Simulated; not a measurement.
## Worked example: self-consistent single point of CoSn (P1, 6 atoms in the cell) in the unnamed code

Computed with PBEsol, PAW files made with PBE (plane waves; the unnamed code).

The input file:

Unnamed-code input:
```yaml
# CoSn
crystal:
  lattice:
    - [5.246040, 0.000000, 0.000000]
    - [-2.623020, 4.543204, 0.000000]
    - [0.000000, 0.000000, 4.187590]
  atoms:
    - { symbol: Co, position: [0.001738, 0.480017, -0.011811] }
    - { symbol: Co, position: [0.510786, 0.015320, -0.028130] }
    - { symbol: Co, position: [0.502265, 0.510172, -0.019416] }
    - { symbol: Sn, position: [0.667750, 0.347837, 0.506585] }
    - { symbol: Sn, position: [0.333427, 0.649795, 0.540294] }
    - { symbol: Sn, position: [-0.015966, -0.003141, 0.012477] }
basis:
  ecutwfc: 420.0 eV
kpoints:
  mp_grid:
    grid: [6, 6, 6]
hamiltonian:
  xc: pbesol
  pseudopotentials:
    paw: { folder: ./paw }
    kind: paw
scf:
  occupations:
    method: methfessel_paxton
    width: 0.1 eV
output:
  forces: true
  eigenvalues: true
  stress: true
```

Log, with long lists cut:

```
WARN dft: RAYON_NUM_THREADS=1 ignored (pool sized by the plan → 1); use --threads N
Pseudopotentials: kind: paw
Pseudopotential: Co, paw, valence charge 17
Pseudopotential: Sn, paw, valence charge 14
Crystal: 6 atoms, lattice volume = 99.806 Å³
Basis set: ecut = 420 eV, 1939 PW (Γ), exchange–correlation on 72×72×60 points (8 copies of the dense FFT grid, shifted against one another)
Bands: 56, of which v1, the nominal top of the filled ones, is band 47 counted from 1 (46 counted from 0)
Symmetry: 1 space group operations
Space group: P1 (ITA 1), of the structure as read, at distance tolerance 4.6e-5 Å
k-points: 112 of 216 (time reversal used)
PAW frozen core: Co, regenerated for the run's functional, and the local potential with it
PAW frozen core: Sn, regenerated for the run's functional, and the local potential with it
Initial density: superposition of atomic densities (chi_scale 0.1, normalization cell, long waves kept (reshape's long-wave potential 0.00 eV rms))
Initial wavefunctions: pseudopotential atomic-orbital guess
Eigensolver: davidson
Functional: x = pbesol(κ = 0.804, μ = 0.12345679012345678), c = pbesol(β = 0.046)
SCF iter   1: F=—  HF=-33136.470142 eV  |F-HF|=—  |Δ(HF+E_count)|=         —  Δρ=2.31e-1  dr2=6.03e1  ethr=3.10e-3  ⟨swp⟩=6.2  Hψ=23347  notcnv=0  defer=41
all-band conjugate gradients solve this SCF's bands
preconditioner: auto → Kerker (q_TF=auto, 2.696 Å⁻¹)
SCF iter   2: F=—  HF=-33131.801025 eV  |F-HF|=—  |Δ(HF+E_count)|=    4.67e0  S|Δr|=    0.00e0  Δρ=8.92e-2  dr2=1.55e1  ethr=3.10e-3  ⟨swp⟩=3.0  Hψ=10573  notcnv=0  defer=358
SCF iter   3: F=—  HF=-33129.196173 eV  |F-HF|=—  |Δ(HF+E_count)|=    2.60e0  S|Δr|=    0.00e0  Δρ=3.64e-2  dr2=3.00e0  ethr=3.10e-3  ⟨swp⟩=2.9  Hψ=10243  notcnv=0  defer=344
SCF iter   4: F=—  HF=-33128.749355 eV  |F-HF|=—  |Δ(HF+E_count)|=   4.47e-1  S|Δr|=    0.00e0  Δρ=1.33e-2  dr2=2.15e-1  ethr=3.10e-3  ⟨swp⟩=2.1  Hψ=7950  notcnv=0  defer=317
SCF iter   5: F=—  HF=-33128.697410 eV  |F-HF|=—  |Δ(HF+E_count)|=   5.19e-2  S|Δr|=    0.00e0  Δρ=4.82e-3  dr2=4.27e-2  ethr=2.31e-4  ⟨swp⟩=2.2  Hψ=8995  notcnv=0  defer=298
SCF iter   6: F=—  HF=-33128.690236 eV  |F-HF|=—  |Δ(HF+E_count)|=   7.17e-3  S|Δr|=    0.00e0  Δρ=1.57e-3  dr2=4.63e-3  ethr=4.59e-5  ⟨swp⟩=2.3  Hψ=8967  notcnv=0  defer=298
SCF iter   7: F=—  HF=-33128.689520 eV  |F-HF|=—  |Δ(HF+E_count)|=   7.17e-4  S|Δr|=    0.00e0  Δρ=8.94e-4  dr2=1.11e-3  ethr=4.98e-6  ⟨swp⟩=2.3  Hψ=9294  notcnv=0  defer=298
SCF iter   8: F=—  HF=-33128.689446 eV  |F-HF|=—  |Δ(HF+E_count)|=   7.34e-5  S|Δr|=    0.00e0  Δρ=2.99e-4  dr2=9.61e-5  ethr=1.20e-6  ⟨swp⟩=2.2  Hψ=9463  notcnv=0  defer=298
SCF iter   9: F=—  HF=-33128.689437 eV  |F-HF|=—  |Δ(HF+E_count)|=   8.75e-6  S|Δr|=    0.00e0  Δρ=1.08e-4  dr2=1.12e-5  ethr=1.03e-7  ⟨swp⟩=2.4  Hψ=9091  notcnv=0  defer=298
SCF iter  10: F=—  HF=-33128.689436 eV  |F-HF|=—  |Δ(HF+E_count)|=   1.35e-6  S|Δr|=    0.00e0  Δρ=2.82e-5  dr2=1.07e-6  ethr=1.21e-8  ⟨swp⟩=2.0  Hψ=8062  notcnv=0  defer=298
SCF iter  11: F=—  HF=-33128.689436 eV  |F-HF|=—  |Δ(HF+E_count)|=   1.39e-7  S|Δr|=    0.00e0  Δρ=1.01e-5  dr2=1.34e-7  ethr=1.15e-9  ⟨swp⟩=2.1  Hψ=8121  notcnv=0  defer=298
SCF iter  12: F=-33128.689436 eV  HF=-33128.689436 eV  |F-HF|=1.48e-8  |Δ(HF+E_count)|=   2.58e-8  S|Δr|=    0.00e0  Δρ=3.44e-6  dr2=2.16e-8  ethr=1.08e-10  ⟨swp⟩=11.5  Hψ=29168  notcnv=0
SCF 1 converged in 12 iterations: F = -33128.689436 eV  dr2 = 2.16e-8
SCF converged after 12 iterations
Stability not checked (fill_not_monotonic)
Free energy (F): -33128.689436 eV
Harris-Foulkes:  -33128.689436 eV  (|F-HF|=1.48e-8)
Internal energy: -33128.689782 eV  (E = F + TS)
E sigma→0 (E₀):  -33128.689522 eV
Entropy (-TS):   0.000346 eV (0.058 meV/atom)
Fermi energy:    15.047970 eV
Step filling:    the computed levels leave a gap of 0.0001 eV = 0.0 smearing widths
--- Per-component energies (eV) ---
  E_band       = -954.640664
  E_kinetic    = 1401.571969
  E_local      = -13362.109726  (includes V_loc(G=0)·N_el)
  E_nonlocal   = 1767.454147
  E_hartree    = 6255.529145
  E_xc         = -653.484274
  E_vxc        = -602.522836  (∫ρ·V_xc dr)
  E_paw        = -17525.363418  (= ΣΔE_a)
  E_vpaw       = -2670.098775  (= ΣTr[D̂ρ^β])
  E_aug_tail   = 0.000775  (compensation charges beyond the density's cutoff)
  E_ewald      = -11013.708177
  E_core_change = 1.419777  (= ΣΔE_core)
  E_smearing   = 0.000346  (= −TS)
  E_closure    = 0.000000  (closes the sum)
  Σ components = -33128.689436   (vs F -33128.689436, Δ=0.00e0)
--- Forces (eV/Å), atoms counted from 1 ---
  atom   1  Co    -0.74200758     0.68549126     1.44704431
  atom   2  Co    -0.75209388    -0.43507811     1.40673119
  atom   3  Co     0.93833484    -0.56253397     2.25359648
  atom   4  Sn     0.43311688    -0.43190148    -1.36907367
  atom   5  Sn    -0.91868873     0.94501313    -3.62233227
  atom   6  Sn     1.04136882    -0.20097225    -0.11591448
  max |Σ_I F_I| component: 5.16e-5 eV/Å
--- Stress (GPa, compression-positive) ---
        2.356831      -1.223887       1.085917
       -1.223888       0.213699      -1.535116
        1.085917      -1.535114       3.930915
  P = ⅓ Tr σ = 2.1671 GPa (21.671 kbar)
  The stress holds the Pulay correction. Without it, at fixed plane waves, as pw.x and ABINIT print it: P = 2.1174 GPa
--- Band table (eV; the first three rows and the last of 112) ---
  k-point 0: bands = ["-79.0931", "-79.0680", "-79.0042", "-42.6442", "-42.6015", "-42.5713", "-42.5394", "-42.5228", "-42.4957", "-42.4732", "-42.4299", "-42.4180", "-6.3789", "-6.3323", "-6.2896", "-6.2715", "-6.2666", "-6.2399", "-6.2123", [...]
  k-point 1: bands = ["-79.0931", "-79.0680", "-79.0042", "-42.6442", "-42.6015", "-42.5714", "-42.5394", "-42.5229", "-42.4958", "-42.4732", "-42.4299", "-42.4180", "-6.3734", "-6.3312", "-6.2910", "-6.2735", "-6.2700", "-6.2499", "-6.2125", [...]
  k-point 2: bands = ["-79.0931", "-79.0680", "-79.0042", "-42.6442", "-42.6014", "-42.5715", "-42.5395", "-42.5229", "-42.4959", "-42.4732", "-42.4300", "-42.4180", "-6.3625", "-6.3293", "-6.2953", "-6.2824", "-6.2745", "-6.2637", "-6.2317", [...]
  k-point 111: bands = ["-79.0918", "-79.0691", "-79.0044", "-42.6310", "-42.5964", "-42.5492", "-42.5381", "-42.5168", "-42.5005", "-42.4967", "-42.4493", "-42.4195", "-6.3921", "-6.3787", "-6.3524", "-6.2671", "-6.2588", "-6.2357", "-6.2232", [...]
```

The run converged in 12 iterations.

The starting cell comes from a database of computed structures (which also holds hypothetical and non-ambient phases and stackings), without a prior relaxation at this level. Its atoms were displaced at random from the sites of space group no. 191. Spin polarisation is off. Forces in this geometry exceed 1 eV/Å. The unnamed code's pressure includes its estimate of the finite-basis (Pulay) stress.

Cost on one core of a shared machine: roughly 60 s.
